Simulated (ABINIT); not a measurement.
**The k-point mesh tested at two smearing widths on NiSi2 (I4mm, 3 atoms in the cell)**

```yaml
crystal:
  lattice:
    - [0.00000, 2.69688, 2.69688]
    - [2.69688, 0.00000, 2.69688]
    - [2.69688, 2.69688, 0.00000]
  atoms:
    - { symbol: Si, position: [0.25000, 0.25000, 0.25000] }
    - { symbol: Si, position: [0.75000, 0.75000, 0.75000] }
    - { symbol: Ni, position: [0.00927, 0.00927, 0.99073] }
```

Base method: PBE, PAW (JTH v2.0 PBE PAW) (plane waves; ABINIT 10.0.3).

Base settings: pseudos = [Si.GGA_PBE-JTH.xml, Ni.GGA_PBE-JTH.xml]; ecut = 30 Ha; pawecutdg = 60 Ha; pawxcdev = 0; ixc = 11; occopt = 7; tsmear = 0.00367493 Ha; ngkpt = 5 5 5; nshiftk = 1; shiftk = 0 0 0.

The count of work is k-points × plane waves × bands × iterations; it is no time. 

**The k-point mesh**

The second cell is the first with its lattice scaled by 0.98. The pressures, here and in the next ladder, come from the stress tensor. They are too low beside the energy that compression costs, so only their change with the mesh should be read, not their absolute values.

Only quantities that move along the ladder and can be compared are tabulated.

| ngkpt | free energy less the last step's (meV/atom) | energy of the compressed cell less the first (meV/atom) | pressure (GPa) | largest difference of a force vector from the last step's (eV/Å) | count of work / last |
|---|---|---|---|---|---|
| 2 2 2 | 385.56 | 63.70 | 3.27 | 0.159 | 0.034 |
| 4 4 4 | 36.83 | 52.66 | 2.09 | 0.003 | 0.22 |
| 5 5 5 | 12.97 | 53.77 | 1.65 | 0.012 | 0.37 |
| 7 7 7 | -6.29 | 49.63 | 0.84 | 0.002 | 0.77 |
| 8 8 8 | 0.00 | 47.36 | 0.79 | 0.000 | 1.0 |

Coarsest ngkpt that holds the pressure within 0.5 GPa of the last step, with all finer ones: 7 7 7; the step before is off by 0.86 GPa.

Coarsest ngkpt that holds the forces within 0.02 eV/Å of the last step, with all finer ones: 4 4 4, at 0.22 of the last step's count of work; the step before is off by 0.16 eV/Å.

Coarsest ngkpt that holds the free energy within 5 meV/atom: not settled: the last two steps still differ by 6.3 meV/atom, over half the tolerance, so the ladder does not show it.

**The k-point mesh at a smearing width of 0.02 eV**

In this ladder: tsmear = 0.00073499 Ha.

Only quantities that move along the ladder and can be compared are tabulated.

```tsv
ngkpt	free energy less the last step's (meV/atom)	pressure (GPa)	count of work / last
4 4 4	41.11	2.12	0.13
6 6 6	2.22	1.73	0.26
8 8 8	1.95	0.59	0.50
10 10 10	0.00	1.15	1.0
```

Coarsest ngkpt that holds the pressure within 0.5 GPa: not settled: the last two steps still differ by 0.56 GPa, over half the tolerance, so the ladder does not show it.

Coarsest ngkpt that holds the free energy within 5 meV/atom of the last step, with all finer ones: 6 6 6, at 0.26 of the last step's count of work; the step before is off by 41 meV/atom.

On the base run: the starting cell has typed, rounded lattice constants, without a prior relaxation at this level. Its lattice was rescaled by up to half a per cent. One atom was moved a little off its site on purpose. Spin polarisation is off.
